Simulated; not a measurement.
Band offsets of CdS less GaAs at a (110) junction, both in the zinc blende type (CdS held in this type, which need not be the stable form) on the lattice of Ge, plain interfaces, from a 7/7 superlattice relaxed at PBE. Every level ran on that geometry; hybrids on coarser meshes.

Values marked by level come from PBE (plane waves to 420 eV, PAW); r2SCAN (plane waves to 500 eV, PAW); HSE06 (plane waves to 420 eV, PAW); HSE06 with spin-orbit coupling (plane waves to 420 eV, PAW). Geometries and values that name no level are of the first. Values not marked SOC have no spin–orbit coupling; PBE gaps are too small against experiment. Its k-point mesh 8×6×1, Fermi–Dirac width 0.01 eV. HSE06 ran on meshes of its own (5×4×5, 4×3×1, 4×3×4); its edges and gaps are taken over the mesh and over extra points off it, mostly where PBE has its edges.

```tsv
level	valence offset (eV)	conduction offset (eV)	alignment
PBE	-0.99	-0.10	type II
r2SCAN	-1.08	-0.22	type II
HSE06 edges, PBE line-up	(withheld)	(withheld)	(withheld)
HSE06	(withheld)	(withheld)	–
HSE06+SOC	(withheld)	(withheld)	(withheld)
```

### Question
What belongs in the gaps?

### Answer

- HSE06 edges, PBE line-up, valence offset (eV): -1.23
- HSE06 edges, PBE line-up, conduction offset (eV): -0.18
- HSE06 edges, PBE line-up, alignment: type II
- HSE06, valence offset (eV): -1.29
- HSE06, conduction offset (eV): -0.25
- HSE06+SOC, valence offset (eV): -1.40
- HSE06+SOC, conduction offset (eV): -0.26
- HSE06+SOC, alignment: type II

Against the last row, PBE's valence offset differs by +0.41 eV and its conduction offset by +0.16 eV (PBE less that row).
